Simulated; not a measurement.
By PBEsol, the system below comes out a metal.

```
CELL_PARAMETERS angstrom
      2.69123     0.00000     0.00000
      0.00000     2.69123     0.00000
      1.34561    -1.34561     1.90298
ATOMIC_POSITIONS crystal
  Rh 0.00000 0.00000 0.00000
```

Space group of this cell: Fm-3m, fcc (Cu type). The cell is taken as given; by PBEsol its mean pressure is -5.7 GPa.

Calculation: PBEsol (plane waves, PAW).

The current runs along the normal of the first two printed vectors; no spin-orbit coupling. Scaled by the factor s: both lengths across the current (ions clamped). The meshes follow the cell: 30×30×30 and 36×36 across at s = 0.98, 30×30×30 and 34×34 across at s = 1.00, 30×30×30 and 34×34 across at s = 1.02.

```json
[
 {"s": "0.98", "mean pressure (GPa)": "6.3", "ballistic conductance per area (both spins) (× 10¹⁵ S/m²)": "?"},
 {"s": "1.00", "mean pressure (GPa)": "-5.7", "ballistic conductance per area (both spins) (× 10¹⁵ S/m²)": "2.37"},
 {"s": "1.02", "mean pressure (GPa)": "-15.1", "ballistic conductance per area (both spins) (× 10¹⁵ S/m²)": "2.27"}
]
```

### Question
Take the slope of the ballistic conductance per area (both spins) against ln s from the two given rows, extrapolate to s = 0.98, and say what the run there gives.

### Answer
Slope = (2.27 − 2.37) / ln 1.02 = -5.05 × 10¹⁵ S/m². The line gives 2.37 + (-5.05) × ln 0.98 = 2.47 × 10¹⁵ S/m². The run gives 2.41 × 10¹⁵ S/m², 0.06 × 10¹⁵ S/m² under the line, 61 % of the predicted step.
